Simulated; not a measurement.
**TiSi2: response to strain**

Start from TiSi2 (space group Fddd, No. 70).

```
TiSi2
1.0
    0.00000     4.13243     4.28241
    2.40310     0.00000     4.28241
    2.40310     4.13243     0.00000
Si Ti
4 2
Cartesian
  2.40310   5.47970   4.28241
  2.40310   2.78515   4.28241
  3.60465   4.85136   6.42361
  3.60465   7.54592   6.42361
  0.00000   0.00000   0.00000
  1.20155   2.06621   2.14120
```

Cartesian axes are those of the cell as printed.

Strains are applied to the cell and any free atomic positions relax; under biaxial strain the out-of-plane vector relaxes too; under stress the whole cell relaxes.

All numbers come from PBE (PAW, scalar-relativistic without spin-orbit coupling), earlier PAW set.

Notes on the quantities. pressure: mean of the normal stresses, compression positive; energy relative to the base: free energy F.

```csv
change,pressure,energy relative to the base,shortest interatomic distance,space group
base,0.0 GPa,0 meV/atom,4.789 bohr,Fddd (No. 70)
"biaxial strain −2.91 %, plane normal [001], relaxed out of plane",[?],+27 meV/atom,4.775 bohr,Fddd (No. 70)
"biaxial strain −0.52 %, plane normal [001], relaxed out of plane",1.2 GPa,+0.8 meV/atom,4.786 bohr,Fddd (No. 70)
isotropic strain −5.29 %,33.1 GPa,[?],4.545 bohr,Fddd (No. 70)
isotropic strain +4.09 %,-13.3 GPa,+83 meV/atom,4.975 bohr,Fddd (No. 70)
uniaxial strain ε_yy = −1.61 %,2.1 GPa,+3.9 meV/atom,4.785 bohr,Fddd (No. 70)
uniaxial strain ε_zz = −0.66 %,1.1 GPa,+0.7 meV/atom,4.770 bohr,Fddd (No. 70)
uniaxial strain ε_zz = +1.07 %,-1.7 GPa,[?],4.823 bohr,Fddd (No. 70)
tensor shear ε_xz = +1.26 %,0.1 GPa,+2.9 meV/atom,4.762 bohr,C2/c (No. 15)
"uniaxial stress, 2 GPa tension along x",–,+0.6 meV/atom,4.793 bohr,Fddd (No. 70)
```

Q: What belongs in the blanks?

A: 
- biaxial strain −2.91 %, plane normal [001], relaxed out of plane, pressure: 7.4 GPa
- isotropic strain −5.29 %, energy relative to the base: +191 meV/atom
- uniaxial strain ε_zz = +1.07 %, energy relative to the base: +2.0 meV/atom

Without a gap, meshes like the base's 13×13×13 leave anisotropic stresses uncertain by several tenths of a GPa, and small strain energies with them. Beyond what the load breaks, stability against distortions was not tested. All final runs are without spin polarisation.
